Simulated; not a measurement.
A run: ZnGeP2 with a change (uniaxial strain ε_xx = −0.75 %); LDA, scalar-relativistic without spin-orbit coupling.

Input:

Input:
```yaml
crystal:
  lattice:
    - [-2.6668228813, 2.6869751953, 5.3127483474]
    - [2.6668228813, -2.6869751953, 5.3127483474]
    - [2.6668228813, 2.6869751953, -5.3127483474]
  atoms:
    - { symbol: Zn, position: [0, 0, 0] }
    - { symbol: Zn, position: [0.75, 0.25, 0.5] }
    - { symbol: Ge, position: [0.5, 0.5, 0] }
    - { symbol: Ge, position: [0.25, 0.75, 0.5] }
    - { symbol: P, position: [0.875, 0.8746060931, 0.4996060931] }
    - { symbol: P, position: [0.1253939069, 0.625, 0.0003939069] }
    - { symbol: P, position: [0.375, 0.3753939069, 0.5003939069] }
    - { symbol: P, position: [0.6246060931, 0.125, 0.9996060931] }
basis: { ecutwfc: 420, ecutrho_ratio: 4, xc_grid: 2, fft_grid_basis: typed }
kpoints: { mp_grid: { grid: [9, 9, 9] } }
hamiltonian:
  xc: lda
  dispersion: none
  pseudopotentials: { kind: paw }
scf: { occupations: { method: fermi_dirac, width: 0.05 }, convergence: { dr2_threshold: 0.0000000008 } }
relax: { f_tol: 0.005, max_steps: 50 }
output: { forces: true, stress: true }
checkpoint: { write: state.ck, write_every: 1000 }
```

Output (explanatory and most iteration lines left out):

```
Relaxation: its limit of steps is 50 (relax.max_steps)
Pseudopotential: Zn, paw, valence charge 12
Pseudopotential: Ge, paw, valence charge 14
Pseudopotential: P, paw, valence charge 5
Crystal: 8 atoms, lattice volume = 152.278 Å³
Basis set: ecut = 420 eV, 2949 PW (Γ), exchange–correlation on 90×90×90 points (8 copies of the dense FFT grid, shifted against one another)
Bands: 44, of which v1, the nominal top of the filled ones, is band 36 counted from 1 (35 counted from 0)
Symmetry: 4 space group operations
Space group: I212121 (ITA 24), of the structure as read, at distance tolerance 5.3e-5 Å
k-points: 125 of 729 (time reversal used)
Functional: x = slater, c = lda
SCF iter   1: F=—  HF=-17829.542219 eV  |F-HF|=—  |Δ(HF+E_count)|=         —  Δρ=5.57e-3  dr2=3.74e-2  ethr=1.77e-3  ⟨swp⟩=8.9  Hψ=26399  notcnv=0  defer=11
SCF iter   2: F=—  HF=-17829.528620 eV  |F-HF|=—  |Δ(HF+E_count)|=   1.36e-2  Δρ=2.79e-3  dr2=8.68e-3  ethr=5.20e-5  ⟨swp⟩=3.0  Hψ=10638  notcnv=0  defer=198
SCF 1 converged in 10 iterations: F = -17829.525780 eV  dr2 = 1.05e-10
relax step   1: F+E_penalty+E_count = -17829.52577959 eV  Δ(F+E_penalty+E_count) = +0.000e0 eV  max|allowed force component| = 3.449e-2 eV/Å  Δτ_max = 0.0000 Å  (10 SCF iters, accepted)
Crystal: 8 atoms, lattice volume = 152.278 Å³
SCF iter   1: F=—  HF=-17829.525833 eV  |F-HF|=—  |Δ(HF+E_count)|=         —  Δρ=1.27e-4  dr2=2.14e-5  ethr=2.77e-8  ⟨swp⟩=3.0  Hψ=18569  notcnv=0  defer=232
SCF iter   2: F=—  HF=-17829.525827 eV  |F-HF|=—  |Δ(HF+E_count)|=   6.05e-6  Δρ=6.60e-5  dr2=4.47e-6  ethr=2.77e-8  ⟨swp⟩=2.0  Hψ=6530  notcnv=0  defer=232
SCF 2 converged in 7 iterations: F = -17829.525877 eV  dr2 = 8.19e-11
relax step   2: F+E_penalty+E_count = -17829.52587700 eV  Δ(F+E_penalty+E_count) = -9.741e-5 eV  max|allowed force component| = 7.052e-3 eV/Å  Δτ_max = 0.0026 Å  (7 SCF iters, accepted)
Crystal: 8 atoms, lattice volume = 152.278 Å³
SCF iter   1: F=—  HF=-17829.525838 eV  |F-HF|=—  |Δ(HF+E_count)|=         —  Δρ=3.59e-5  dr2=1.41e-6  ethr=1.62e-8  ⟨swp⟩=3.2  Hψ=12141  notcnv=0  defer=230
SCF iter   2: F=—  HF=-17829.525885 eV  |F-HF|=—  |Δ(HF+E_count)|=   4.72e-5  Δρ=1.63e-5  dr2=2.94e-7  ethr=1.96e-9  ⟨swp⟩=2.6  Hψ=9202  notcnv=0  defer=230
SCF 3 converged in 5 iterations: F = -17829.525885 eV  dr2 = 2.63e-10
relax step   3: F+E_penalty+E_count = -17829.52588501 eV  Δ(F+E_penalty+E_count) = -8.015e-6 eV  max|allowed force component| = 1.385e-3 eV/Å  Δτ_max = 0.0006 Å  (5 SCF iters, accepted)
SCF converged after 5 iterations
Free energy (F): -17829.525885 eV
Internal energy: -17829.525884 eV  (E = F + TS)
E sigma→0 (E₀):  -17829.525885 eV
Entropy (-TS):   -0.000001 eV (-0.000 meV/atom)
Fermi energy:    8.249658 eV
--- Forces (eV/Å), atoms counted from 1 ---
  atom   1  Zn     0.00000000     0.00000000    -0.00078452
  atom   2  Zn     0.00000000     0.00000000     0.00078452
  atom   3  Ge     0.00000000     0.00000000     0.00071824
  atom   4  Ge     0.00000000     0.00000000    -0.00071824
  atom   5  P     -0.00021499     0.00000000     0.00000000
  atom   6  P      0.00000000    -0.00138536     0.00000000
  atom   7  P      0.00021499    -0.00000000     0.00000000
  atom   8  P      0.00000000     0.00138536     0.00000000
--- Stress (GPa, compression-positive) ---
        1.047957       0.000000       0.000000
        0.000000       0.485474       0.000000
        0.000000       0.000000       0.488420
  P = ⅓ Tr σ = 0.6740 GPa (6.740 kbar)
--- Relaxed structure (3 steps of the walk, 3 accepted, 0 SCFs on fresh bases) ---
  atoms:
    - { symbol: Zn, position: [-0.00014730073635271302, -0.00014730073635271302, 1.0163799966694701e-20] }
    - { symbol: Zn, position: [0.7501473007363526, 0.25014730073635266, 0.4999999999999999] }
    - { symbol: Ge, position: [0.5001009270273244, 0.5001009270273244, 1.0163799966694701e-20] }
    - { symbol: Ge, position: [0.24989907297267558, 0.7498990729726756, 0.5] }
    - { symbol: P, position: [0.8749999999999998, 0.8752171421066914, 0.5002171421066914] }
    - { symbol: P, position: [0.12549998644684077, 0.625, 0.0004999864468407389] }
    - { symbol: P, position: [0.375, 0.37478285789330856, 0.49978285789330845] }
    - { symbol: P, position: [0.6245000135531591, 0.12500000000000003, 0.9995000135531591] }
```

Whether these cells are dynamically stable was not tested. The cell was made from ZnGeP2 in the chalcopyrite structure (space group I-42d, No. 122) by this change: uniaxial strain ε_xx = −0.75 %.
